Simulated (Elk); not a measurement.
Elk run on Mg2Ge (Fm-3m, 3 atoms in the cell): self-consistent single point.

Computed with PBEsol, all-electron FP-LAPW, Elk's shipped species files, APW+lo basis with extra local orbitals (Elk 10.2.4).

```yaml
crystal:
  lattice:
    - [0.00000, 3.16041, 3.16041]
    - [3.16041, 0.00000, 3.16041]
    - [3.16041, 3.16041, 0.00000]
  atoms:
    - { symbol: Mg, position: [0.75000, 0.75000, 0.75000] }
    - { symbol: Mg, position: [0.25000, 0.25000, 0.25000] }
    - { symbol: Ge, position: [0.00000, 0.00000, 0.00000] }
```

Reference input (self-consistent single point, DFT, PBEsol, all-electron FP-LAPW, Elk's shipped species files, APW+lo basis with extra local orbitals): xctype = 22; rgkmax = 7.5; stype = 1; swidth = 0.00499791 Ha; ngridk = 7 7 7; vkloff = 0.5 0.5 0.5; gmaxvr = 14 1/bohr; nxlo = 2; lorbcnd = true; lmaxi = 3; maxscl = 100. This run's input differs from it in these lines:

```diff
@@ -26,2 +26,8 @@
   0.00499791
+
+epspot
+  3.7e-10
+
+epsengy
+  3.7e-08
```

Log, with long lists cut:

```
│ Self-consistent loop started │
│ Loop number : 1 │
 total energy                :     -2502.08869131
│ Loop number : 2 │
 total energy                :     -2502.01155842
RMS change in Kohn-Sham potential (target) :   0.6278462624     (  0.3700000000E-09)
Absolute change in total energy (target)   :   0.7713288918E-01 (  0.3700000000E-07)
│ Loop number : 3 │
 total energy                :     -2500.60921923
RMS change in Kohn-Sham potential (target) :   0.4066223466     (  0.3700000000E-09)
Absolute change in total energy (target)   :    1.421622409     (  0.3700000000E-07)
│ Loop number : 4 │
   [... lines left out ...]
Absolute change in total energy (target)   :   0.6712070899E-08 (  0.3700000000E-07)
│ Loop number : 98 │
 total energy                :     -2497.49205857
RMS change in Kohn-Sham potential (target) :   0.1104521025E-08 (  0.3700000000E-09)
Absolute change in total energy (target)   :   0.1703301677E-07 (  0.3700000000E-07)
│ Loop number : 99 │
 total energy                :     -2497.49205856
RMS change in Kohn-Sham potential (target) :   0.1066966516E-08 (  0.3700000000E-09)
Absolute change in total energy (target)   :   0.5251877155E-08 (  0.3700000000E-07)
│ Loop number : 100 │
Reached self-consistent loops maximum

Energies :
 Fermi                       :     0.164172504531
 total energy                :     -2497.49205857

Density of states at Fermi energy :    1.137836912
 (states/Hartree/unit cell)

Estimated indirect band gap :   0.9994862048E-02
 from k-point      1 to k-point     19
Estimated direct band gap   :   0.5813059916E-01
 at k-point      1

Charges :
 core                        :    22.00000000
 valence                     :    34.00000000
 interstitial                :    4.323592045
 muffin-tins (core leakage)
  species :    1 (Mg)
   atom    1                 :    10.49510236     (  0.1332267630E-14)
   atom    2                 :    10.49510236     (  0.1332267630E-14)
  species :    2 (Ge)
   atom    1                 :    30.68620324     (  0.3438339610E-03)
 total in muffin-tins        :    51.67640796
 total calculated charge     :    55.98081366
 total charge                :    56.00000000
 error                       :   0.1918633632E-01

│ Self-consistent loop stopped │
```

The run ended unconverged after 100 iterations. 

The starting cell comes from a database of computed structures (which also holds hypothetical and non-ambient phases and stackings), without a prior relaxation at this level. Its lattice was rescaled by a random factor within 2.5 % of one. Values depend on the basis (sphere radii, cutoffs, local orbitals), which need not be converged. The half-shifted 7 × 7 × 7 mesh contains neither Γ nor X, where the band edges of Mg2Ge lie, so the estimated gaps hold only between mesh points and are too wide.

Cost on one core of a shared machine: roughly 4 min.
